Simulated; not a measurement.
**BN: biaxial strain +2.34 %, plane normal [111], relaxed out of plane**

Base system: BN in the zinc blende structure (space group F-43m, No. 216; a = 3.625 Å). Axes: x, y, z lie along the cube axes.

It is then changed as follows: biaxial strain +2.34 %, plane normal [111], relaxed out of plane (Cartesian); in-plane vectors clamped, the third vector and the atoms free.

Computed with an electronic-structure code, PBE, PAW, cutoff 420 eV, no spin-orbit coupling. Settings: 16×16×16 k-points, 0.05 eV Fermi–Dirac smearing.

```json
[
 {"quantity": "volume per atom", "base": "5.95 Å³", "changed": "6.21 Å³", "shift": "+0.26 Å³"},
 {"quantity": "space group", "base": "F-43m (No. 216)", "changed": "R3m (No. 160)", "shift": "–"},
 {"quantity": "shortest interatomic distance", "base": "1.570 Å", "changed": "1.564 Å", "shift": "-0.0052 Å"},
 {"quantity": "energy relative to the base (free energy F)", "base": "0 meV/atom", "changed": "+20 meV/atom", "shift": "+20 meV/atom"},
 {"quantity": "pressure (mean of the normal stresses, compression positive)", "base": "-0.1 kbar", "changed": "-143.0 kbar", "shift": "-142.9 kbar"},
 {"quantity": "band gap", "base": "4.46 eV", "changed": "4.34 eV", "shift": "-0.12 eV"},
 {"quantity": "gap character", "base": "–", "changed": "indirect, Γ → F", "shift": "–"},
 {"quantity": "smallest direct gap", "base": "8.79 eV", "changed": "8.31 eV", "shift": "-0.48 eV"},
 {"quantity": "hole mass", "base": "–", "changed": "0.27 mₑ out of plane, 1.3 mₑ in plane (at Γ)", "shift": "–"},
 {"quantity": "valence-band top at Γ (three highest levels, from the VBM)", "base": "0.00, 0.00, 0.00 eV", "changed": "0.00, -0.08, -0.08 eV", "shift": "–"},
 {"quantity": "out-of-plane strain", "base": "–", "changed": "-0.37 %", "shift": "–"},
 {"quantity": "ratio −ε⊥/ε∥", "base": "–", "changed": "0.16", "shift": "–"}
]
```

Effective masses come from finite differences of ±0.01 Å⁻¹. Stability against distortions was not tested. Labels are those of the standard path for the cell's own space group.
